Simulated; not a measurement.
A periodic model of amorphous Ge-Sb-Te (Ge₁₂Sb₁₂Te₃₀):

```xyz
54
Lattice="12.4168 0.5789 -0.2419 0.5789 11.8769 -0.6688 -0.2419 -0.6688 11.0522" Properties=species:S:1:pos:R:3 pbc="T T T"
Ge    10.7470     9.4905     4.7596
Ge     3.9753     5.2957     7.0026
Ge     7.5081     6.5343     8.6124
Ge     9.0765     6.5932     4.4279
Ge    11.3189    11.7992     2.1229
Ge     4.6227     0.9386     4.7498
Ge     1.3143    11.2878    -0.0312
Ge     4.6641     7.9262    10.3657
Ge     5.1698    11.3430     7.7942
Ge     4.6793     1.0378    -0.1164
Ge     4.6874     4.9306     1.1681
Ge    10.3611     0.5478     8.8028
Sb     0.5979     8.5037     8.9486
Sb     7.3261     2.6170     9.8963
Sb     0.4242     3.6874    -0.1910
Sb     4.5993     8.5446     4.5762
Sb     6.9287    10.4539     1.7638
Sb     9.6992     2.7571     3.2638
Sb     1.2612     2.2971     6.3192
Sb     2.9067     6.5541     2.5241
Sb     6.1419     4.0678     3.5191
Sb    11.7952     8.0982     0.4769
Sb     1.4547    10.1166     6.3978
Sb    11.5594     6.8225     7.3344
Te     9.5420     8.9855     2.4233
Te     2.9301    11.0678     4.0804
Te     1.0084     9.4097     2.1275
Te     6.6814    10.5420     4.9300
Te     6.7770     1.5098     1.5223
Te     8.7926     3.6061     7.5104
Te     2.1809     7.2242    -0.4190
Te     3.6764     8.1917     7.4752
Te    10.7590    10.3522    10.0656
Te     6.5309     6.1766     5.5567
Te     8.5014     5.1418     2.0600
Te     0.2587     1.3413     2.7156
Te     9.3100     8.7719     6.8365
Te    10.8138     0.1826     5.5840
Te    10.1821     2.7218     0.0098
Te     0.7631     0.5676     9.0994
Te     7.2779     8.9730     9.9182
Te     1.5090     4.4212     8.2688
Te     4.1437     1.9422     7.2816
Te     0.6419     7.5362     5.0660
Te     3.0504     4.1684     4.4975
Te     3.0078     2.8328     1.0258
Te     7.2234     0.1833     8.3642
Te     5.2457     5.0622     9.6581
Te     5.7874     7.7167     1.8850
Te    11.1156     4.4626     5.2775
Te     4.1798    10.9979     0.7600
Te    12.5402     5.9296     2.2354
Te    10.0152     5.4335     9.5246
Te     7.5410     2.0248     5.3027
```

Calculation: PBE-D3(BJ), scalar-relativistic without spin-orbit coupling, PAW (unnamed code default set, large-core Te) (plane waves to 420 eV).

Preparation: random packing, a CHGNet melt and quench, and a DFT relaxation. The hot cell started wider than the set density and was brought back towards it in steps. It is the lowest in DFT energy of 4 quenches. It is a model cell: composition and starting density were chosen by hand, and all elements were melted together. The geometry includes D3(BJ) dispersion. Its density started from a set value of 6.06 and ended at 6.31 g/cm³. The quench (nominally 20 K/ps over its main leg) was far faster than any real one, so the model tends to hold more defects than a real film. One small periodic cell is one sample of the glass; other quenches scatter about these values. Volume and shape were free in the relaxation. Stress components on the final sampling reach 0.7 GPa. On a 2×2×2 Γ-centred mesh force components of up to 0.42 eV/Å stay, since the relaxation ran on one k-point at (1/4, 1/4, 1/4).

Neighbours within Ge-Ge 2.85 Å, Ge-Sb 3.11 Å, Ge-Te 3.16 Å, Sb-Sb 3.38 Å, Sb-Te 3.42 Å, Te-Te 3.31 Å count as bonded.

Question: Give the coordination numbers, mean bond lengths and angles.

Answer: 
```json
{
  "Mean coordination of Ge": "4.08 (4 with 3, 4 with 4, 3 with 5, 1 with 6)",
  "Mean coordination of Sb": "5.75 (3 with 5, 9 with 6)",
  "Mean coordination of Te": "3.67 (2 with 2, 11 with 3, 12 with 4, 5 with 5)",
  "Mean Sb-Te bond": "3.082 Å (spread 0.127 Å, 59 counted)",
  "Mean Ge-Te bond": "2.856 Å (spread 0.129 Å, 43 counted)",
  "Mean Te-Te bond": "3.097 Å (spread 0.111 Å, 4 counted)",
  "Mean Sb-Sb bond": "3.159 Å (spread 0.125 Å, 3 counted)",
  "Bond angle at Ge": "mean 103.2°, spread 25.3°",
  "Bond angle at Sb": "mean 103.6°, spread 29.7°",
  "Bond angle at Te": "mean 102.8°, spread 27.2°"
}
```

Question: List the pairs of like atoms that count as bonded by the rules above.

Answer: Ge9-Ge10 (2.64 Å), Sb13-Sb24 (3.02 Å), Sb13-Sb23 (3.14 Å), Sb16-Sb20 (3.32 Å), Te26-Te27 (3.20 Å), Te30-Te54 (2.99 Å), Te30-Te53 (2.98 Å), Te31-Te42 (3.21 Å).
